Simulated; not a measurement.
System: SiO₂ (P4₁2₁2, No. 92). Method: dielectric-dependent PBE hybrid (plane waves, PAW).

Numerical settings: plane-wave cutoff 460 eV, 6×6×4 k mesh (along the axes of the cell as run), Fermi–Dirac smearing 0.01 eV, exact-exchange fraction 0.437 as found, scalar-relativistic PAW data made under PBE.

Cell (measured lattice):

```
O2Si
1.0
    4.95700     0.00000     0.00000
    0.00000     4.95700     0.00000
    0.00000     0.00000     6.89030
Si O
4 8
Direct
  0.30470   0.30470   0.00000
  0.80470   0.19530   0.75000
  0.19530   0.80470   0.25000
  0.69530   0.69530   0.50000
  0.23810   0.11090   0.18260
  0.73810   0.38910   0.56740
  0.26190   0.61090   0.06740
  0.76190   0.88910   0.68260
  0.88910   0.76190   0.31740
  0.38910   0.73810   0.43260
  0.61090   0.26190   0.93260
  0.11090   0.23810   0.81740
```

Question: Estimate the band gap that the calculation returns.

Answer: 
* **band gap**: 10.27 eV (on the SCF k mesh) (direct)

Note: cell and atoms aren't relaxed at this level (largest force component 0.39 eV/Å, pressure -2.1 GPa).

The computed numbers hold no vibrational or temperature effects.
